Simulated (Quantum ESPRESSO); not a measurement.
A working Quantum ESPRESSO input for CoSb3 (Im-3, 16 atoms in the cell) (DFT, PBE, plane waves, PSlibrary PAW (PBE) pseudopotentials):

```fortran
&CONTROL
 calculation = 'scf',
 prefix = 'run',
 outdir = './tmp',
 pseudo_dir = './',
 tprnfor = .true.,
 tstress = .true.,
/
&SYSTEM
 ibrav = 3,
 celldm(1) = 16.851428626,
 nat = 16,
 ntyp = 2,
 ecutwfc = 50,
 ecutrho = 300,
 occupations = 'smearing',
 smearing = 'gauss',
 degauss = 0.0073499,
/
&ELECTRONS
 conv_thr = 1.0e-11,
 mixing_beta = 0.3,
/
ATOMIC_SPECIES
Co    58.9332  Co.pbe-n-kjpaw_psl.1.0.0.UPF
Sb   121.7600  Sb.pbe-n-kjpaw_psl.1.0.0.UPF
ATOMIC_POSITIONS {angstrom}
Co   -2.229348000   -2.229348000    2.229348000
Co   -2.229348000    2.229348000    2.229348000
Co   -2.229348000    2.229348000   -2.229348000
Co    2.229348000    2.229348000    2.229348000
Sb    1.481624681    3.043149194    4.458696000
Sb   -5.940320681    1.415546806    0.000000000
Sb   -1.481624681    3.043149194    4.458696000
Sb   -2.977071319    1.415546806    0.000000000
Sb   -3.043149194    4.458696000   -1.481624681
Sb   -1.415546806    0.000000000    5.940320681
Sb   -3.043149194    4.458696000    1.481624681
Sb   -1.415546806    0.000000000    2.977071319
Sb   -4.458696000   -1.481624681    3.043149194
Sb    0.000000000    5.940320681    1.415546806
Sb   -4.458696000    1.481624681    3.043149194
Sb    0.000000000    2.977071319    1.415546806
K_POINTS {automatic}
4 4 4  0 0 0
```

The run converged in 25 iterations: free energy E − TS -65584.7263 eV; top of the valence band (on the code's own zero) 8.82 eV; gap on the k-point mesh 0.36 eV; pressure 6.34 GPa; largest force (vector length) 0.083 eV/Å. Each of these slips is then made, one at a time:

(1)
```diff
+ electron_maxstep = 2,
```

(2)
```diff
- ecutwfc = 50,
- ecutrho = 300,
+ ecutwfc = 25,
+ ecutrho = 150,
```

(3)
```diff
- ntyp = 2,
+ ntyp = 3,
```

### Question
How does each altered input end?

### Answer

(1) An iteration limit that is too low. The run ended unconverged after 2 iterations.

(2) An energy in the wrong unit. The run converged in 22 iterations without an error; against the sound input the free energy rises by 284 meV/atom, the pressure goes from 6.34 to -7.09 GPa, the largest force goes from 0.083 to 0.123 eV/Å and the gap on the mesh goes from 0.361 to 0.312 eV. The full log also holds “c_bands:  2 eigenvalues not converged”, but this is no sign of the slip: the sound run's log has the same kind of warning, for 1 eigenvalue.

(3) A species count that does not match the list of species. The program stopped before any SCF iteration.
```
Error in routine  card_atomic_species (5010):
cannot read atomic specie from: ATOMIC_POSITIONS {angstrom}
```

The starting cell comes from a database of computed structures (which also holds hypothetical and non-ambient phases and stackings), without a prior relaxation at this level. Its lattice was rescaled by a random factor within 2.5 % of one. Spin-orbit coupling is off. In the base run, with a pressure of about 6 GPa the cell is away from its equilibrium volume at this level.

Left out of this page: 3 runs of the series outside the window shown, repeating another row's setting, or not comparable.
